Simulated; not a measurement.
The parent structure is NbN in the rock salt structure (space group Fm-3m, No. 225).

```yaml
crystal:
  lattice:
    - [0.00000, 2.20561, 2.20561]
    - [2.20561, 0.00000, 2.20561]
    - [2.20561, 2.20561, 0.00000]
  atoms:
    - { symbol: N, position: [0.00000, 0.00000, 0.00000] }
    - { symbol: Nb, position: [0.50000, 0.50000, 0.50000] }
```

Method: r2SCAN (PAW; 500 eV plane waves; without spin-orbit coupling).

Before the change:

The lattice parameter a is 4.411 Å.

The change: C takes the place of N on all its sites; the structure is relaxed again.

**Question.** How does this affect the lattice parameter a?

**Answer.** The lattice parameter a rises by 0.071 Å to 4.482 Å.

Whether these cells are dynamically stable was not tested. The final runs are not spin-polarised. An odd electron count without spin: NbC.
